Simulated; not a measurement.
The reference is Mg2Sn (space group Fm-3m, No. 225; a = 6.747 Å; relaxed with 0.1 eV smearing). Axes: x, y, z lie along the cube axes.

Structures relaxed with PBEsol, PAW, 420 eV (no spin-orbit coupling).

Base:

Simulated powder pattern, Cu Kα1, λ = 1.54056 Å (kinematic, ideal powder, no thermal factors, no anomalous dispersion; the 8 strongest lines at most, above 2 %, up to 2θ = 90°):

```
2θ (°)  I/Imax (%)    hkl
------  ----------  -----
22.81          100  (111)
26.40           16  (200)
37.68           83  (220)
44.50           50  (311)
59.69           21  (331)
68.01           28  (422)
72.77           15  (511)
84.97           15  (531)
```

Modification: tensile biaxial strain of 3.52 % in the plane normal to [111], as in epitaxy on a mismatched substrate; the out-of-plane cell vector and the atoms relax.

Problem. Predict the new powder pattern.

Solution. 
Simulated powder pattern, Cu Kα1, λ = 1.54056 Å (kinematic, ideal powder, no thermal factors, no anomalous dispersion; the 8 strongest lines at most, above 2 %, up to 2θ = 90°):

```json
[
 {"2θ (°)": "22.16", "d (Å)": "4.008", "I/Imax (%)": "100", "hkl": "(1 1 -1)"},
 {"2θ (°)": "23.24", "d (Å)": "3.825", "I/Imax (%)": "32", "hkl": "(111)"},
 {"2θ (°)": "25.96", "d (Å)": "3.429", "I/Imax (%)": "22", "hkl": "(200)"},
 {"2θ (°)": "36.35", "d (Å)": "2.469", "I/Imax (%)": "58", "hkl": "(2 0 -2)"},
 {"2θ (°)": "37.73", "d (Å)": "2.382", "I/Imax (%)": "52", "hkl": "(220)"},
 {"2θ (°)": "43.59", "d (Å)": "2.075", "I/Imax (%)": "36", "hkl": "(3 1 -1)"},
 {"2θ (°)": "53.39", "d (Å)": "1.715", "I/Imax (%)": "19", "hkl": "(400)"},
 {"2θ (°)": "66.31", "d (Å)": "1.408", "I/Imax (%)": "19", "hkl": "(4 2 -2)"}
]
```

The indices refer to the base's conventional cell; one index is shown for lines that coincide. The space group is now R-3m (No. 166).

No phonon test of stability was made.
